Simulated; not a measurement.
(Ga,Si)(P,Si) alloys, zinc blende start, 16-atom cells

Cells and atoms relaxed. Order is of the mixed sites (0 as in a random alloy, negative unlike neighbours favoured), counted within each sublattice. Cells of high symmetry are ordered arrangements. Cell (4) was built as a clustered arrangement and isn't random, though its first shell gives 0. Sheared cells and those that changed their type are left out. Enthalpies are against end members in the zinc blende type.

Method: PBE (plane waves to 420 eV, PAW). Scalar-relativistic, without spin–orbit coupling; PBE gaps are too small against experiment. Band edges were sampled on a 4×4×4 k-mesh of the 16-atom cell, so true PBE gaps can be smaller, and those below 0.1 eV may be closed.

```csv
site fractions,space group,order in the first shell,volume (Å³/atom),mixing enthalpy (meV a site of the first mixed sublattice),PBE gap (eV)
"(1) Ga 0.125, Si 0.875, P 0.125, Si 0.875",R3m,-0.14,20.51,95,0.02
"(2) Ga 0.250, Si 0.750, P 0.250, Si 0.750",P1,-0.11,20.60,275,0.00
"(3) Ga 0.500, Si 0.500, P 0.500, Si 0.500",P1,-0.17,20.70,204,0.07
"(4) Ga 0.500, Si 0.500, P 0.500, Si 0.500",R3m,0.00,20.81,408,0.00
"(5) Ga 0.500, Si 0.500, P 0.500, Si 0.500",P222_1,-0.33,20.66,226,0.29
"(6) Ga 0.750, Si 0.250, P 0.750, Si 0.250",Imm2,-0.11,20.88,205,0.08
"(7) Ga 0.875, Si 0.125, P 0.875, Si 0.125",R3m,-0.14,20.84,82,0.65
```
